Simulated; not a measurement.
Rb2TiCl6 (Fm-3m), PBEsol, rigid bands: band gap 2.12 eV, N_c = 5.99e20 cm⁻³ and N_v = 5.58e20 cm⁻³ at 300 K, conductivity masses of 3.19 mₑ (electrons) and 2.09 mₑ (holes). Take k_BT = 0.02585 eV.

Q: A film of it is 8 nm thick. Estimate the confinement energies in an infinite well.

A: ħ²π²/(2m t²) = 0.376 eV·nm²/(m/mₑ × t²) gives 1.84 meV for electrons and 2.81 meV for holes, so the gap would widen by only the sum of the two, a few meV. Finite barriers and nonparabolic bands lower this, and with several valleys or bands the heaviest mass along the normal sets the lowest level, not this average.

Q: What thermal injection velocity √(2k_BT/πm) limits a ballistic channel?

A: 3.01e6 cm/s for electrons and 3.72e6 cm/s for holes, a ratio of √(m_h/m_e) = 0.809, for dilute carriers.

Q: What built-in voltage has an abrupt junction with N_A = 1e16 and N_D = 1e17 cm⁻³, all dopants ionised?

A: V_bi = E_g/e − (k_BT/e) ln(N_c N_v/(N_A N_D)) = 2.12 − 0.02585 × 19.63 = 1.61 V. It follows the computed gap one for one.

Rigid, parabolic bands with the computed gap; masses take one relaxation time for all states. Spin-orbit coupling is left out; where it splits the top of the valence band, N_v and the p-type Seebeck coefficient come out somewhat high without it.

Formula and space group known from diffraction (Crystallography Open Database), not checked to be the room-temperature form: Rb2TiCl6 (Fm-3m).
